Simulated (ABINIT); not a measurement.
# A self-consistent single point of a sheet of ZrSe₂ (3 atoms in the cell) with ABINIT

Computed with PBEsol, PAW (JTH v2.0 PBE PAW, files made for PBE) (plane waves; ABINIT).

Input as run:

```
# ZrSe2, JTH v2.0 PBE PAW
pp_dirpath "./"
pseudos "Zr.GGA_PBE-JTH.xml, Se.GGA_PBE-JTH.xml"
acell 3*1.0
rprim
         7.2047773817    0.0000000000    0.0000000000
        -3.6023886908    6.2395203950    0.0000000000
         0.0000000000    0.0000000000   32.3140710667
natom 3
ntypat 2
znucl 40 34
typat 1 2 2
xred
        -0.0064800000   -0.0101330000    0.5013930000
         0.3409040000    0.6728410000    0.5895290000
         0.6655760000    0.3372920000    0.4090790000
ecut 20
pawecutdg 40
pawxcdev 0
ixc -116133
occopt 6
tsmear 0.2 eV
nband 17
kptopt 1
ngkpt 4 4 1
nshiftk 1
shiftk 0 0 0
nstep 50
toldfe 1.0e-09
diemac 20
prtwf 0
prtden 0
prtvol 1
```

The program printed (abridged):

```
 Symmetries : space group P1 (#  1); Bravais aP (primitive triclinic)

 -outvars: echo values of preprocessed input variables --------
            acell      1.0000000000E+00  1.0000000000E+00  1.0000000000E+00 Bohr
           diemac      2.00000000E+01
             ecut      2.00000000E+01 Hartree
              ixc     -116133
         kptrlatt        4    0    0      0    4    0      0    0    1
          kptrlen      2.88191095E+01
            natom           3
            nband          17
            ngfft          30      30     135
          ngfftdg          45      45     192
             nkpt          10
            nstep          50
             nsym           1
           ntypat           2
           occopt           6
        pawecutdg      4.00000000E+01 Hartree
         pawxcdev           0
            rprim      7.2047773817E+00  0.0000000000E+00  0.0000000000E+00
                      -3.6023886908E+00  6.2395203950E+00  0.0000000000E+00
                       0.0000000000E+00  0.0000000000E+00  3.2314071067E+01
          spgroup           1
           toldfe      1.00000000E-09 Hartree
           tsmear      7.34986508E-03 Hartree
            typat      1  2  2
           useylm           1
             xred     -6.4800000000E-03 -1.0133000000E-02  5.0139300000E-01
                       3.4090400000E-01  6.7284100000E-01  5.8952900000E-01
                       6.6557600000E-01  3.3729200000E-01  4.0907900000E-01
            znucl       40.00000   34.00000

== DATASET  1 ==================================================================

 Real(R)+Recip(G) space primitive vectors, cartesian coordinates (Bohr,Bohr^-1):
 R(1)=  7.2047774  0.0000000  0.0000000  G(1)=  0.1387968  0.0801344  0.0000000
 R(2)= -3.6023887  6.2395204  0.0000000  G(2)=  0.0000000  0.1602687  0.0000000
 R(3)=  0.0000000  0.0000000 32.3140711  G(3)=  0.0000000  0.0000000  0.0309463
 Unit cell volume ucvol=  1.4526582E+03 bohr^3
 Angles (23,13,12)=  9.00000000E+01  9.00000000E+01  1.19999999E+02 degrees

 Coarse grid specifications (used for wave-functions):

 getcut: wavevector=  0.0000  0.0000  0.0000  ngfft=  30  30 135
         ecut(hartree)=     20.000   => boxcut(ratio)=   2.05984

 Fine grid specifications (used for densities):

 getcut: wavevector=  0.0000  0.0000  0.0000  ngfft=  45  45 192
         ecut(hartree)=     40.000   => boxcut(ratio)=   2.08696

   1.87172840E+03                                ecore*ucvol(ha*bohr**3)

_setup2: Arith. and geom. avg. npw (full set) are    6204.688    6204.655

--- !BeginCycle
solver: {iscf: 17, nstep: 50, nline: 4, wfoptalg: 10, }
tolerances: {toldfe: 1.00E-09, }
...

     iter   Etot(hartree)      deltaE(h)  residm     nres2
 ETOT  1  -66.792454320460    -6.679E+01 6.363E-02 1.176E+01
 ETOT  2  -66.811993891956    -1.954E-02 6.275E-03 1.912E+00
 ETOT  3  -66.808268034619     3.726E-03 6.565E-04 2.749E-01
 ETOT  4  -66.808056053753     2.120E-04 1.626E-03 1.292E-02
 ETOT  5  -66.807954499255     1.016E-04 2.403E-04 3.185E-03
 ETOT  6  -66.807854932937     9.957E-05 6.288E-04 1.238E-03
   [... 15 lines left out ...]
 ETOT 22  -66.807795253533    -3.162E-09 3.181E-06 6.245E-10
 ETOT 23  -66.807795255071    -1.538E-09 7.432E-07 3.362E-10
 ETOT 24  -66.807795256379    -1.308E-09 2.048E-06 7.914E-11
 ETOT 25  -66.807795256647    -2.686E-10 4.779E-07 1.510E-11
 ETOT 26  -66.807795256686    -3.841E-11 1.319E-06 4.216E-12

 At SCF step   26, etot is converged :
  for the second time, diff in etot=  3.841E-11 < toldfe=  1.000E-09

 Cartesian components of stress tensor (hartree/bohr^3)
  sigma(1 1)=  1.70706038E-05  sigma(3 2)=  2.99829165E-06
  sigma(2 2)=  2.13254875E-05  sigma(3 1)=  7.31064896E-06
  sigma(3 3)=  1.26666401E-06  sigma(2 1)= -2.74212744E-06

 ----iterations are completed or convergence reached----

 reduced coordinates (array xred) for    3 atoms
      -0.006480000000     -0.010133000000      0.501393000000
       0.340904000000      0.672841000000      0.589529000000
       0.665576000000      0.337292000000      0.409079000000
 cartesian forces (eV/Angstrom) at end:
    1      0.01905501377894    -0.04260057750657    -0.47756201445642
    2     -0.10313205164657    -0.01662829067279     0.24196352354928
    3      0.08407703786763     0.05922886817936     0.23559849090715
 frms,max,avg= 2.0160084E-01 4.7756201E-01  -2.071E-05  2.633E-05 -6.675E-05 e/A
 length scales=  1.000000000000  1.000000000000  1.000000000000 bohr
              =  0.529177208590  0.529177208590  0.529177208590 angstroms
 Fermi (or HOMO) energy (hartree) =  -0.08109   Average Vxc (hartree)=  -0.15106
 Eigenvalues (hartree) for nkpt=  10  k points:
 kpt#   1, nband= 17, wtk=  0.06250, kpt=  0.0000  0.0000  0.0000 (reduced coord)
  -1.90914   -1.10362   -1.09908   -1.09899   -0.57008   -0.53433   -0.24236   -0.19178
  -0.19074   -0.13233   -0.09579   -0.09518   -0.05540   -0.05419   -0.02920    0.07165
   0.07376
      occupation numbers for kpt#   1
   2.00000    2.00000    2.00000    2.00000    2.00000    2.00000    2.00000    2.00000
   2.00000    2.00000    2.01600    2.02072   -0.00001   -0.00000    0.00000    0.00000
   0.00000
 prteigrs : prtvol=0 or 1, do not print more k-points.

--- !EnergyTerms
comment             : Components of total free energy in Hartree
kinetic             :  1.88709233535886E+01
hartree             :  1.29857401270532E+02
xc                  : -1.92174517195161E+01
Ewald energy        :  7.33106292642175E+01
psp_core            :  1.28848503774429E+00
local_psp           : -2.88466663230547E+02
spherical_terms     :  1.75487341468120E+01
internal            : -6.68079418771688E+01
'-kT*entropy'       :  1.46991460093950E-04
total_energy        : -6.68077948857087E+01
total_energy_eV     : -1.81793255147516E+03
...

-Cartesian components of stress tensor (GPa)         [Pressure= -3.8897E-01 GPa]
- sigma(1 1)=  5.02234419E-01  sigma(3 2)=  8.82127711E-02
- sigma(2 2)=  6.27417398E-01  sigma(3 1)=  2.15086682E-01
- sigma(3 3)=  3.72665354E-02  sigma(2 1)= -8.06761612E-02

 Calculation completed.
```

The run converged in 26 iterations.

The starting cell was generated: these elements placed on a structure prototype, without a prior relaxation; it need not be a known phase or ordering of this composition. Its atoms were displaced at random. The potentials were made for another functional than the one used.

Cost on one core of a shared machine: roughly 1 min.
